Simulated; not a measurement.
Time series of an NVE run of NiSi2 (fluorite type), cell Si64Ni32, started from the crystal [in the run: it stayed crystalline; density 4.52 g/cm³, volume +7 % from the start crystal's]. These are PBE (plane waves, PAW) values and carry that method's errors. Free energies are counted from the first row's. On the run's last frame a denser k-mesh moved the forces by 0.050 eV/Å rms, the static pressure by -0.41 GPa and the free energy by -4 meV/atom, which is about how far such values are converged.

| t (fs) | F − F0 (eV) | E_kin (eV) | P (GPa) |
|---|---|---|---|
| 0.0 | 0.000 | 11.621 | 0.09 |
| 108.0 | -0.483 | 12.101 | -0.14 |
| 216.0 | -0.256 | 11.876 | 0.07 |
| 324.0 | -0.041 | 11.659 | -0.05 |
| 432.0 | 1.084 | 10.539 | 0.25 |
| 540.0 | -1.104 | 12.722 | -0.20 |
| 648.0 | -0.175 | 11.793 | -0.20 |
| 756.0 | -1.416 | 13.033 | -0.27 |
| 864.0 | 0.405 | 11.216 | -0.07 |
| 972.0 | 0.641 | 10.984 | 0.18 |
| 1080.0 | 1.110 | 10.511 | 0.29 |
| 1188.0 | -0.104 | 11.724 | -0.12 |
| 1296.0 | 0.106 | 11.513 | -0.14 |
| 1404.0 | -0.491 | 12.110 | -0.08 |
| 1512.0 | -0.434 | 12.052 | -0.28 |
| 1620.0 | 0.403 | 11.220 | 0.11 |
| 1728.0 | -1.025 | 12.643 | 0.04 |
| 1836.0 | 0.947 | 10.673 | 0.26 |
| 1944.0 | 1.316 | 10.305 | 0.66 |
| 2052.0 | 0.436 | 11.185 | -0.03 |
| 2160.0 | -0.715 | 12.333 | 0.01 |
| 2268.0 | -1.006 | 12.620 | -0.33 |
| 2376.0 | -0.142 | 11.763 | -0.02 |
| 2484.0 | -0.162 | 11.783 | 0.11 |
| 2592.0 | -0.345 | 11.965 | -0.06 |
| 2700.0 | -1.085 | 12.701 | -0.17 |
| 2808.0 | -0.501 | 12.121 | -0.17 |
| 2916.0 | 0.273 | 11.346 | 0.18 |
| 3024.0 | 0.946 | 10.676 | 0.42 |
| 3132.0 | 1.145 | 10.478 | 0.41 |
| 3240.0 | -0.298 | 11.917 | 0.17 |
| 3348.0 | 0.325 | 11.294 | 0.29 |
| 3456.0 | 1.501 | 10.122 | 0.41 |
| 3564.0 | -0.695 | 12.310 | 0.13 |
| 3672.0 | 0.514 | 11.109 | 0.17 |
| 3780.0 | -1.157 | 12.774 | -0.26 |
| 3888.0 | 0.702 | 10.917 | 0.13 |
| 3996.0 | -0.032 | 11.651 | 0.28 |
| 4104.0 | 0.698 | 10.923 | 0.21 |
| 4212.0 | 0.788 | 10.833 | 0.24 |
| 4320.0 | 0.597 | 11.021 | 0.39 |
| 4428.0 | -0.386 | 12.002 | 0.01 |
| 4536.0 | 0.652 | 10.968 | 0.35 |
| 4644.0 | 0.339 | 11.281 | 0.32 |
| 4752.0 | -0.563 | 12.180 | -0.03 |
| 4860.0 | 0.797 | 10.825 | 0.41 |
| 4968.0 | -0.177 | 11.795 | 0.09 |
| 5076.0 | -0.356 | 11.972 | 0.09 |
| 5184.0 | -0.251 | 11.867 | 0.30 |
| 5292.0 | 0.528 | 11.093 | 0.21 |
| 5400.0 | -0.568 | 12.183 | 0.01 |
| 5508.0 | 0.721 | 10.899 | 0.32 |
| 5616.0 | -0.347 | 11.964 | -0.09 |
| 5724.0 | -0.255 | 11.875 | 0.09 |
| 5832.0 | 0.245 | 11.374 | 0.23 |
| 5940.0 | -0.434 | 12.053 | -0.03 |
| 6048.0 | 0.557 | 11.063 | 0.49 |
| 6156.0 | -1.106 | 12.721 | -0.06 |
| 6264.0 | 0.376 | 11.242 | 0.32 |
| 6372.0 | -0.186 | 11.803 | 0.04 |
| 6480.0 | 0.112 | 11.508 | 0.29 |
| 6588.0 | 0.265 | 11.354 | 0.07 |
| 6696.0 | 0.346 | 11.275 | 0.20 |
| 6804.0 | 0.695 | 10.927 | 0.16 |
| 6912.0 | -0.009 | 11.626 | 0.10 |
| 7020.0 | -1.032 | 12.648 | -0.17 |
| 7128.0 | 0.106 | 11.512 | -0.18 |
| 7236.0 | 0.333 | 11.285 | 0.38 |
| 7344.0 | -0.395 | 12.011 | -0.10 |
| 7452.0 | -0.130 | 11.746 | 0.06 |

Question: Estimate the mean temperature and pressure of the run and judge its energy conservation.

Answer: With 3N − 3 = 285 degrees of freedom, T = 2⟨E_kin⟩/((3N − 3)k_B) = 948 ± 1 K over all steps; mean pressure 0.08 ± 0.02 GPa; F + E_kin drifts by 0.00 meV/atom per ps, negligible against the kinetic energy.
